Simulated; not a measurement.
CoSn (P6/mmm, No. 191) was calculated with PBE0 (plane waves, PAW).

Numerical settings: plane-wave cutoff 500 eV, 6×6×6 k mesh, Fermi–Dirac smearing 0.1 eV, spin-polarised with parallel moments, scalar-relativistic PAW data made under PBE.

Cell (relaxed with r²SCAN):

```yaml
crystal:
  lattice:
    - [2.61900, -4.53624, 0.00000]
    - [2.61900, 4.53624, 0.00000]
    - [0.00000, 0.00000, 4.19646]
  atoms:
    - { symbol: Co, position: [0.50000, 0.00000, 0.00000] }
    - { symbol: Co, position: [0.50000, 0.50000, 0.00000] }
    - { symbol: Co, position: [0.00000, 0.50000, 0.00000] }
    - { symbol: Sn, position: [0.00000, 0.00000, 0.00000] }
    - { symbol: Sn, position: [0.33333, 0.66667, 0.50000] }
    - { symbol: Sn, position: [0.66667, 0.33333, 0.50000] }
```

Task: What does this level give for the magnetic moment (largest site, within a sphere)?

Result: 
* **magnetic moment (largest site, within a sphere)**: 0.66 μB

The run finds no gap.

Note: the magnetic order was assumed, not searched for or taken from measurement; hybrids on metals are sensitive to the k mesh and can open a false gap; the moments ended far under their starting size, a low-moment state that need not be the lowest; cell and atoms aren't relaxed at this level (pressure 1.6 GPa).

Moments are spin moments.

Spin–orbit coupling is not included.

Static lattice: no zero-point or thermal effects.
